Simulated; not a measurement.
# Ti, response to strain

Start from Ti in the hcp (Mg type) structure (space group P6_3/mmc, No. 194; a = 2.9364 Å, c = 4.6402 Å; relaxed with 0.1 eV smearing). Axes: x lies along a and z along c of the hexagonal cell.

Strains are applied to the cell and any free atomic positions relax.

Level of theory: r2SCAN/PAW, no spin-orbit coupling.

Candidates:
(a) uniaxial strain ε_zz = −3.00 %
(b) uniaxial strain ε_zz = −1.00 %
(c) uniaxial strain ε_zz = −1.50 %

Notes on the quantities. energy relative to the base: free energy F.

Problem. Order them by energy relative to the base, highest first.

Solution. (a) uniaxial strain ε_zz = −3.00 % (+10 meV/atom), (c) uniaxial strain ε_zz = −1.50 % (+2.4 meV/atom), (b) uniaxial strain ε_zz = −1.00 % (+1.1 meV/atom)

No phonon test of stability was made. The final runs are not spin-polarised.
